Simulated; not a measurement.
Start from Ta₂O₅ (space group Pmmm, No. 47; a = 3.6700 Å, b = 3.8590 Å, c = 6.4334 Å).

The values are results of Kohn–Sham DFT with the PBEsol functional, run with PAW and 420 eV plane waves, without spin-orbit coupling, not measurements.

For the base:

| Item | Value |
|---|---|
| Gap character | indirect, from the nearly flat S–R line to X |
| Volume per atom | 13.02 Å³ |
| Band gap | 0.32 eV |

Perturbation: a negative pressure, −1 GPa.

Question: Predict the new volume per atom.

Answer: The volume per atom goes up by 0.06 Å³ to 13.08 Å³.

Question: What does the calculation give for the band gap after the change?

Answer: The band gap is still 0.32 eV.

Spin-orbit coupling, missing from the scalar runs, can matter with Ta. Load acts through the strain it causes; cell and atoms are relaxed under it. This small, highly symmetric cell is an idealised model of Ta₂O₅, and its gap is far below that of the real oxide, a wide-gap insulator. Stability against distortions was not tested. The base started in Pccm and relaxed to Pmmm at this level.
